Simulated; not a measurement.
Functionals compared on OH on the 1x1 (110) surface of bcc Mo, one in a 2x2 cell, started at the site 'bridge Mo-Mo (span 3.2 Å)', in the program (plane waves, PAW). The structure was relaxed with PBE; the other rows are single points on it, each with its references at the same level. Cutoff 420 eV (500 eV for r2SCAN).

Model: 18-atom slab, 6.5 Å thick at the start under the adsorbate (thin: gaps and levels are the slab's own), 6x6x1 mesh, Fermi-Dirac 0.1 eV, dipole correction, 8 atoms held, the rest relaxed; symmetry of the start imposed; no spin, no spin-orbit, no U, no dispersion correction. At the end it is bonded to 3 Mo. In PBE it is, or lies within 0.03 eV of, the lowest of the starts that converged. These notes are the PBE run's. Adsorption energies are against H2O(g) − ½ H2(g). A negative adsorption energy means that the adsorbate is more stable on the surface than in its reference.

```json
[
 {"functional": "PBE", "adsorption energy (eV)": "-1.15", "work function of the top face (eV)": "3.12", "change of the work function (eV)": "-1.47", "rough cost of the single point": "–"},
 {"functional": "RPBE", "adsorption energy (eV)": "(withheld)", "work function of the top face (eV)": "(withheld)", "change of the work function (eV)": "(withheld)", "rough cost of the single point": "roughly 3 core-minutes"},
 {"functional": "r2SCAN", "adsorption energy (eV)": "-1.43", "work function of the top face (eV)": "3.12", "change of the work function (eV)": "-1.51", "rough cost of the single point": "roughly 6 core-minutes"}
]
```

Q: Some entries are withheld; supply them.

A: 
- RPBE, adsorption energy (eV): -0.90
- RPBE, work function of the top face (eV): 3.00
- RPBE, change of the work function (eV): -1.44

The program is a quantum-chemistry and plane-wave code.
